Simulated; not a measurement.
The parent structure is MoSe2 in the 2H-MoS2 type structure (space group P6_3/mmc, No. 194; a = 3.3049 Å, c = 13.0914 Å; layered, stacked along the Cartesian z axis). Axes: x lies along a and z along c of the hexagonal cell.

Levels (PAW, earlier PAW set): r2SCAN+rVV10 (500 eV, no spin-orbit coupling); HSE06 (420 eV, spin-orbit coupling left out).

Its gap is 0.98 eV with r2SCAN+rVV10 and 1.39 eV with HSE06.

Modification: uniaxial strain ε_zz = +1.13 %, all other strain components held at zero, atoms relaxed at fixed cell.

With r2SCAN+rVV10 the gap becomes 1.04 eV.

Task: If the HSE06 correction stayed the same, what would the HSE06 gap be, and what does the HSE06 run give?

Result: A rigid correction of +0.41 eV gives 1.45 eV. The HSE06 run gives 1.45 eV, so the two effects roughly add.

Single points use the geometry relaxed with r2SCAN+rVV10. The hybrid gap comes from the SCF mesh plus the semilocal run's edge points and a few special points and is an upper bound. No phonon test of stability was made.
